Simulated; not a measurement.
# Effect of B vacancy on BN

Consider a 16-atom supercell of BN in the h-BN type structure (space group P6_3/mmc, No. 194; a = 2.501 Å, c = 6.526 Å; layered, stacked along the Cartesian z axis) at its relaxed geometry.

Perturbation: one B atom is removed, atoms relaxed at fixed cell, starting from a slightly rattled geometry.

Calculations: plane-wave PAW DFT at the r2SCAN+rVV10 level (unnamed code 500 eV), no SOC. Γ-centred 6×6×6 mesh, Fermi–Dirac width 0.01 eV.

```yaml
largest_displacement_of_a_host_atom_from_its_site_in_the_perfect_cell: 0.13 Å
mean_distance_from_the_defect_site_to_its_nearest_host_atoms: 1.56 Å (base 1.44 Å)
```

Cost of the whole job for the changed cell (relaxation, final SCF and bands): around 50 core-minutes (rough).

Other magnetic orders, which the real material may have, were not ruled out. In so small a cell the defect repeats every few ångströms: this is an ordered compound, not a dilute defect. The defect cell is spin-polarised and ends with 0.3 μB, a fractional moment that hangs on the mesh and smearing.
